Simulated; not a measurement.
BAs under load (space group R3m), PBE with spin-orbit coupling, rigid bands. Condition of this run: biaxial stress in (111) of 9.6 GPa (compression positive) (the target of the relaxation). Band gap 0.93 eV, N_c = 4.54e19 cm⁻³ and N_v = 5.44e18 cm⁻³ at 300 K, conductivity masses of 0.322 mₑ (electrons) and 0.326 mₑ (holes). Take k_BT = 0.02585 eV.

Problem. A film of it is 5 nm thick. Estimate the confinement energies in an infinite well.

Solution. ħ²π²/(2m t²) = 0.376 eV·nm²/(m/mₑ × t²) gives 46.7 meV for electrons and 46.1 meV for holes, so the gap would widen to about 1.02 eV. Finite barriers and nonparabolic bands lower this, and with several valleys or bands the heaviest mass along the normal sets the lowest level, not this average.

Problem. What built-in voltage has an abrupt junction with N_A = 1e17 and N_D = 1e17 cm⁻³, all dopants ionised?

Solution. V_bi = E_g/e − (k_BT/e) ln(N_c N_v/(N_A N_D)) = 0.93 − 0.02585 × 10.11 = 0.67 V, for the computed gap.

Problem. What thermal injection velocity √(2k_BT/πm) limits a ballistic channel?

Solution. 9.48e6 cm/s for electrons and 9.42e6 cm/s for holes, a ratio of √(m_h/m_e) = 1.01, for dilute carriers.

Rigid bands with the computed gap; masses take one relaxation time for all states. Geometry: cell and atoms relaxed with PBEsol.
